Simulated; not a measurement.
Start from CdSiP2 in the chalcopyrite structure (space group I-42d, No. 122).

```xyz
8
Lattice="-2.8221 2.8221 5.2500 2.8221 -2.8221 5.2500 2.8221 2.8221 -5.2500" Properties=species:S:1:pos:R:3 pbc="T T T"
Cd     0.0000     2.8221     2.6250
Cd     0.0000     0.0000     0.0000
Si     2.8221     0.0000     2.6250
Si     0.0000     0.0000     5.2500
P      1.4110     1.6519    -1.3125
P      1.4110     1.1701     3.9375
P      3.9922     1.4110     1.3125
P     -1.1701     1.4110     6.5625
```

Cartesian axes are those of the cell as printed.

Levels (PAW): PBEsol (420 eV, no spin-orbit coupling); r2SCAN (500 eV, without spin-orbit coupling).

Its gap is 1.24 eV with PBEsol and 1.59 eV with r2SCAN.

It is then changed as follows: biaxial strain +2.22 %, plane normal [001], relaxed out of plane (Cartesian); in-plane vectors clamped, the third vector and the atoms free.

With PBEsol the gap becomes 1.04 eV.

Task: If the r2SCAN correction stayed the same, what would the r2SCAN gap be, and what does the r2SCAN run give?

Result: A rigid correction of +0.35 eV gives 1.39 eV. The r2SCAN run gives 1.38 eV, so the two effects roughly add.

Single points use the geometry relaxed with PBEsol. Whether these cells are dynamically stable was not tested.
